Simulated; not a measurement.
Time series of an NVE run of LiF (rock salt), cell Li32F32, begun in the crystal structure [in the run: it stayed crystalline; density 2.55 g/cm³, volume +3 % from the start crystal's]. All values below come from r2SCAN (plane waves, PAW). Free energies are counted from the first row's. On the run's last frame a denser k-mesh moved the forces by 0.003 eV/Å rms, the static pressure by -0.14 GPa and the free energy by -2 meV/atom, which is about how far such values are converged.

```csv
t (fs),F − F0 (eV),E_kin (eV),P (GPa),gap at the supercell's Γ (eV)
0.0,0.000,4.596,0.73,8.95
31.5,-0.124,4.721,0.82,8.87
63.0,0.062,4.536,0.82,8.64
94.5,-0.022,4.619,0.71,8.74
126.0,-0.161,4.758,0.65,8.43
157.5,-0.532,5.127,0.65,8.79
189.0,-0.022,4.619,0.81,8.44
220.5,-0.287,4.883,0.87,9.00
252.0,-0.311,4.907,0.75,8.94
283.5,-0.349,4.945,1.17,9.06
315.0,-0.253,4.849,0.90,9.12
346.5,-0.229,4.825,0.96,8.98
378.0,-0.192,4.787,0.57,8.89
409.5,-0.269,4.865,0.91,8.84
441.0,-0.211,4.807,1.34,8.90
472.5,-0.910,5.503,0.60,8.97
504.0,-0.925,5.516,0.63,9.11
535.5,-0.515,5.108,0.71,8.83
567.0,-0.421,5.017,0.59,9.05
598.5,0.011,4.585,0.91,8.95
630.0,-0.784,5.379,0.60,9.22
661.5,-0.164,4.758,0.68,9.21
693.0,-0.609,5.203,0.39,9.15
724.5,-0.007,4.604,1.14,9.24
756.0,0.154,4.442,1.03,9.07
787.5,-0.836,5.430,0.17,9.04
819.0,-0.572,5.166,0.99,9.03
850.5,-0.038,4.634,1.57,9.08
882.0,-0.062,4.658,1.16,8.88
913.5,-0.246,4.841,0.67,8.82
945.0,-0.384,4.979,0.71,8.91
976.5,0.013,4.583,0.75,8.99
1008.0,-0.064,4.659,0.94,8.99
1039.5,-0.501,5.096,0.26,8.83
1071.0,-0.276,4.871,0.45,8.72
1102.5,0.050,4.546,0.58,8.86
1134.0,-0.238,4.833,0.71,9.04
1165.5,-0.261,4.855,0.84,8.78
1197.0,-0.497,5.090,0.55,9.16
1228.5,-0.696,5.291,0.30,9.04
1260.0,-0.255,4.849,0.89,9.07
1291.5,-0.659,5.252,0.80,8.92
1323.0,-0.583,5.177,-0.12,8.99
1354.5,0.108,4.488,1.04,8.80
1386.0,-0.236,4.832,0.81,8.87
1417.5,-0.236,4.832,0.54,9.00
1449.0,-0.065,4.660,0.80,8.76
1480.5,-0.391,4.986,0.88,8.95
1512.0,0.161,4.436,1.43,8.96
1543.5,0.009,4.586,0.88,8.93
1575.0,-0.178,4.773,1.04,8.61
1606.5,-0.585,5.179,0.72,8.92
1638.0,-0.312,4.906,0.81,8.82
1669.5,0.046,4.548,1.25,9.09
1701.0,-1.105,5.697,0.02,9.15
1732.5,0.241,4.355,1.36,9.03
1764.0,-0.419,5.013,0.56,9.19
1795.5,0.012,4.583,0.69,9.05
1827.0,-0.545,5.137,0.37,8.84
1858.5,-0.355,4.949,0.97,9.07
1890.0,-0.232,4.828,0.03,8.82
1921.5,-0.075,4.669,0.30,8.81
1953.0,-0.901,5.493,0.07,9.01
1984.5,0.052,4.544,0.27,8.78
2016.0,-0.206,4.800,0.43,8.87
2047.5,-0.367,4.960,0.71,8.76
2079.0,-0.095,4.688,0.80,9.08
2110.5,-0.777,5.370,0.09,8.64
2142.0,0.084,4.511,1.20,8.90
2173.5,-0.547,5.141,0.82,9.13
2205.0,-0.111,4.703,0.91,9.01
```

Problem. Estimate the mean temperature and pressure of the run and judge its energy conservation.

Solution. With 3N − 3 = 189 degrees of freedom, T = 2⟨E_kin⟩/((3N − 3)k_B) = 597 K over all steps; mean pressure 0.73 ± 0.05 GPa; F + E_kin drifts by -0.02 meV/atom per ps, negligible against the kinetic energy of 76 meV/atom. The gap at the supercell's Γ point averages 8.92 eV.
